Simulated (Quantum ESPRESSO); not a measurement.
Troubleshooting Quantum ESPRESSO: a failed run on ScP4Ru6 (P-6m2, 11 atoms in the cell). The aim is a self-consistent single point with DFT, PBEsol, plane waves, PseudoDojo standard norm-conserving (PBESOL) pseudopotentials.

Input as run:

```fortran
&control
  calculation = 'scf'
  prefix = 'run'
  outdir = './work'
  pseudo_dir = './'
  tprnfor = .true.
  tstress = .true.
/
&system
  ibrav = 0
  celldm(1) = 13.024162499
  nat = 11
  ntyp = 3
  ecutwfc = 85
  occupations = 'smearing'
  smearing = 'fd'
  degauss = 0.0073499
  conv_thr = 1.0e-11
/
&electrons
  mixing_beta = 0.5
/
ATOMIC_SPECIES
Sc    44.9559  Sc.upf
P     30.9738  P.upf
Ru   101.0700  Ru.upf
ATOMIC_POSITIONS crystal
Sc    0.000000000    0.000000000    0.000000000
P     0.185885000    0.371770000    0.500000000
P     0.185885000    0.814115000    0.500000000
P     0.628230000    0.814115000    0.500000000
P     0.666666667    0.333333333    0.000000000
Ru    0.803370000    0.606740000    0.500000000
Ru    0.803370000    0.196630000    0.500000000
Ru    0.393260000    0.196630000    0.500000000
Ru    0.464215000    0.928430000    0.000000000
Ru    0.464215000    0.535785000    0.000000000
Ru    0.071570000    0.535785000    0.000000000
K_POINTS automatic
3 3 5  0 0 0
CELL_PARAMETERS alat
   1.000000000     0.000000000     0.000000000
  -0.500000000     0.866025404     0.000000000
   0.000000000     0.000000000     0.530016295
```

Output (repeated stretches shortened):

```
     This program is part of the open-source Quantum ESPRESSO suite
     for quantum simulation of materials; please cite

 %%%%%%%%%%%%%%%%%%%%%%%%%%%%%%%%%%%%%%%%%%%%%%%%%%%%%%%%%%%%%%%%%%%%%%%%%%%%%%
     Error in routine  read_namelists (1):
      bad line in namelist &system: "  conv_thr = 1.0e-11" (error could be in the previous line)
 %%%%%%%%%%%%%%%%%%%%%%%%%%%%%%%%%%%%%%%%%%%%%%%%%%%%%%%%%%%%%%%%%%%%%%%%%%%%%%

     stopping ...
```

Question: Read the log: what does the program object to, and what is the fix?

Answer: The fault is a keyword in the wrong namelist. Each namelist knows its own keys alone. Here conv_thr stands in &system but belongs in &electrons. To fix it, move the line there. The program stopped before any SCF iteration.

The sound input it was made from differs as follows (other fixes are possible):
```diff
   degauss = 0.0073499
-  conv_thr = 1.0e-11
 /
 &electrons
+  conv_thr = 1.0e-11
   mixing_beta = 0.5
```

With that input, the run converged in 16 iterations: free energy E − TS -18571.2158 eV; Fermi level (on the code's own zero) 18.57 eV; pressure -3.77 GPa; largest force (vector length) 0.324 eV/Å (DFT, PBEsol, plane waves, PseudoDojo standard norm-conserving (PBESOL) pseudopotentials).

On the sound input: the starting cell comes from a database of computed structures (which also holds hypothetical and non-ambient phases and stackings), without a prior relaxation at this level. Spin polarisation is off; with an odd number of electrons in the cell that forces a metal, and a magnetic state may lie lower. With a pressure of about -4 GPa the cell is away from its equilibrium volume at this level. Without a gap this mesh is coarse (it stands for a supercell whose shortest vector is 18 Å).
